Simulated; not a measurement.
Take BeS in the zinc blende structure (space group F-43m, No. 216; a = 4.876 Å) as the base. Axes: x, y, z lie along the cube axes.

The values are results of DFT with PBE, PAW potentials and a 420 eV plane-wave cutoff, no SOC, not measurements.

Free-standing slabs (2 atom(s) a layer) normal to [110] with 15 Å of vacuum; in-plane cell held at bulk.

One change was made to it. Results:

```json
[
 {"quantity": "band gap", "base": "3.15 eV", "after": "3.18 eV"},
 {"quantity": "gap character", "base": "–", "after": "direct at U"},
 {"quantity": "shortest interatomic distance", "base": "2.111 Å", "after": "1.867 Å"}
]
```

Q: What was done to the base?
A. 4 layers
B. 1 layer
C. 5 layers
D. 3 layers

A: B, 1 layer. For comparison, the band gap in the other runs: 4 layers gives 3.14 eV; 5 layers gives 2.71 eV; 3 layers gives 2.20 eV.

No phonon test of stability was made. k-point labels follow each cell's own Brillouin zone.
